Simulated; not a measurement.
Results of r²SCAN (plane waves, PAW) for CsCl-type NiTi (cubic form, which distorts at low temperature).

Numerical settings: plane-wave cutoff 500 eV, 18×18×18 k mesh, Fermi–Dirac smearing 0.1 eV, spin-polarised start, scalar-relativistic PAW data made under PBE.

Computed at the level's own relaxed cell.

Q: Predict the volume per atom and lattice parameter a.

A: 
- volume per atom: 13.36 Å³/atom
- lattice parameter a: 2.989 Å

The run finds no gap.

Note: the starting moments vanished in the run, and other orders were not tried; symmetry holds this phase in the static calculation, where it need not be a minimum; the relaxation could not lower the start's symmetry, so the cell can be a saddle point above a distorted one.

Computed values are for the static lattice.

It cost about 6 core-minutes (a rough figure) of CPU time.
